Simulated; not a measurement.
**How far PBE and r2SCAN part for VN, pressure 18 GPa**

The parent structure is VN in the rock salt structure (space group Fm-3m, No. 225; a = 4.1168 Å).

(Cell as relaxed with PBE.)

Levels (PAW): PBE (420 eV, no spin-orbit coupling); r2SCAN (500 eV, without spin-orbit coupling).

Each level relaxes its own structure.

```
base                        PBE      r2SCAN
-------------------  ----------  ----------
volume per atom         8.72 Å³     8.63 Å³
lattice parameter a  7.780 bohr  7.753 bohr
band gap                   zero        zero
largest site moment     0.00 μB     0.30 μB
```

The change: cell and atoms relaxed at a pressure of 18 GPa.

```
quantity                    PBE  r2SCAN
-------------------  ----------  ------
lattice parameter a  7.648 bohr       ?
band gap                   zero       ?
```

### Question
Given the PBE results, estimate those of r2SCAN.

### Answer

- lattice parameter a, r2SCAN: 7.624 bohr
- band gap, r2SCAN: zero

PBE's lattice parameter a lies 0.024 bohr above r2SCAN's (0.3 %); the two agree on the band gap. Neither level is exact; r2SCAN is the comparison here, not a measurement.

Other magnetic orders, which the real material may have, were not ruled out. Load acts through the strain it causes; cell and atoms are relaxed under it. Whether these cells are dynamically stable was not tested. Competing high-pressure phases were not computed. Starting moments died away, wholly or in part, for the base and pressure 18 GPa; another magnetic solution may exist. Spin-polarised in the final run: r2SCAN pressure 18 GPa and r2SCAN base; the other runs are not.
